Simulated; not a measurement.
We consider ZrAl₃ (I4/mmm, No. 139), described by revPBE (PAW).

Total energies, extrapolated to zero smearing (they compare only within this program, potentials and cutoff):

```tsv
system	energy (eV/atom)
ZrAl₃ (I4/mmm, No. 139), relaxed	-1452.3730
hcp Zr	-4188.6994
fcc Al	-539.6206
```

Question: Work out the formation enthalpy per atom.

Answer: ΔH_f ≈ ΔE = -1452.3730 − [1 × (-4188.6994) + 3 × (-539.6206)]/4 = -0.483 eV/atom (0 K, no vibrations). The reference value is -0.502 ± 0.01 eV/atom (measured, 298 K, copied from a table, unchecked, not corrected to a static lattice; as tabulated in Wang et al. (2021), doi:10.1038/s41598-021-94550-5), a difference of +0.019 eV/atom.

The PAW data were made under PBE.

The program is a code for electronic structure.
